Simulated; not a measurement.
## Ta₃N₅ (Cmcm, No. 63)

Calculation: PBE (plane waves, PAW).

Settings: plane-wave cutoff 500 eV, scalar-relativistic PAW data made under PBE.

Cell: relaxed at this level.

```yaml
equilibrium_volume_per_atom: 12.99 Å³/atom
```

Spin–orbit coupling is not included.

The computed numbers hold no vibrational or temperature effects.

Cost on a shared machine: around 20 core-minutes (rough).

The program is an electronic-structure code.
